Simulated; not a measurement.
**Ge–O bond length (Å)**

A. GeO2 (quartz type, P3₂21)
B. GeO2 (rutile, P4₂/mnm)

Computed with an electronic-structure code (plane waves, PAW), the program's default PAW set. Each column's cells are at rest at that level. No structure search was made; lower ones may exist. Atoms count as bonded under 1.18 times the sum of their covalent radii (1.35 for H and a metal); two metal atoms count in their first shell alone, and not where both have two or more other neighbours. Mean, with the range where bonds differ.

```tsv
system	PBE	r2SCAN (own geometry)
A	1.770 (1.767 to 1.772)	…
B	1.916 (1.899 to 1.949)	1.888 (1.877 to 1.909)
```

Task: Fill in the missing entries.

Result: 
- A, r2SCAN (own geometry): 1.746 (1.742 to 1.749)

The program is a quantum-chemistry and plane-wave code.
